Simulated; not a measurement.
Given:

```
ZnS
1.0
    3.83689     0.00000     0.00000
   -1.91844     3.32284     0.00000
    0.00000     0.00000     6.28988
Zn S
2 2
Direct
  0.33333   0.66667   0.00020
  0.66667   0.33333   0.50020
  0.33333   0.66667   0.37480
  0.66667   0.33333   0.87480
```

Level of theory: PBE with spin-orbit coupling, rigid bands (plane waves, PAW). Condition of this run: hydrostatic pressure of -3 GPa (compression positive) (the target of the relaxation). Geometry: cell and atoms relaxed with PBEsol, then loaded as said.

Question: Predict the electron conductivity mass (n e² τ/σ) at 300 K, by direction if it differs.

Answer: 0.193 (x), 0.193 (y), 0.168 (z) mₑ.

Question: Predict the hole conductivity mass (n e² τ/σ) at 300 K, by direction if it differs.

Answer: 1.11 (x), 1.11 (y), 1.59 (z) mₑ.

Question: And the band gap?

Answer: 2.09 eV at this level; semilocal functionals usually fall short of the measured gap.

Rigid bands, one relaxation time for all states, no polarons. Geometry: cell and atoms relaxed with PBEsol.

ZnS under load (space group P6_3mc) is not the form stable at room temperature and pressure; it is a metastable, high-pressure, high- or low-temperature or hypothetical form.
